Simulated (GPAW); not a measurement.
Band structure of a sheet of Te₂Pt (3 atoms in the cell).

```yaml
crystal:
  lattice:
    - [4.01356, 0.00000, 0.00000]
    - [-2.00678, 3.47585, 0.00000]
    - [0.00000, 0.00000, 17.26327]
  atoms:
    - { symbol: Pt, position: [0.00000, 0.00000, 0.50000] }
    - { symbol: Te, position: [0.33333, 0.66667, 0.59452] }
    - { symbol: Te, position: [0.66667, 0.33333, 0.40548] }
```

Method of the run: PBE, GPAW PAW datasets PBE (gpaw-data 1.0.1) (plane waves; GPAW).

Settings: mode = pw; ecut = 550 eV; xc = PBE; kpts = 8 8 1; mesh shift (steps) = 0 0 0; occupations.name = fermi-dirac; occupations.width = 0.1 eV; nbands = -9; convergence.density = 1e-05 e/electron; convergence.energy = 1e-05 eV/electron; symmetry.symmorphic = false; symmetry.tolerance = 0.0005; maxiter = 100; bandpath_npoints = 40.

The starting cell was generated: these elements placed on a structure prototype, without a prior relaxation; it need not be a known phase or ordering of this composition. Spin-orbit coupling is off. Spin polarisation is off.

Levels in eV from the Fermi level, bands 11 to 18:
```
point     11     12     13     14    15    16    17    18
-----  -----  -----  -----  -----  ----  ----  ----  ----
Γ      -2.33  -1.32  -0.01  -0.01  1.69  1.69  3.23  4.25
M      -2.51  -2.29  -1.99  -1.55  0.97  1.28  2.56  4.64
K      -2.73  -2.66  -1.62  -1.62  0.46  0.46  3.31  5.83
```

No band crosses the Fermi level by more than 0.03 eV along this path.
